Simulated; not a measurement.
## ZnSe, response to strain

The reference is ZnSe in the zinc blende structure (space group F-43m, No. 216).

```
ZnSe
1.0
    0.00000     2.86650     2.86650
    2.86650     0.00000     2.86650
    2.86650     2.86650     0.00000
Zn Se
1 1
Direct
  0.00000   0.00000   0.00000
  0.25000   0.25000   0.25000
```

Cartesian axes are those of the cell as printed.

Strains are applied to the cell and any free atomic positions relax.

Calculations: unnamed code, PBE, PAW, cutoff 420 eV, without spin-orbit coupling.

Candidates:
(a) uniaxial strain ε_zz = +1.00 %
(b) uniaxial strain ε_zz = −2.50 %
(c) uniaxial strain ε_zz = −0.50 %

Before the change:

```
Item        Value
--------  -------
Band gap  1.15 eV
```

Question: Order them by band gap, lowest first.

Answer: (a) uniaxial strain ε_zz = +1.00 % (1.10 eV), (c) uniaxial strain ε_zz = −0.50 % (1.16 eV), (b) uniaxial strain ε_zz = −2.50 % (1.19 eV)

Whether these cells are dynamically stable was not tested.
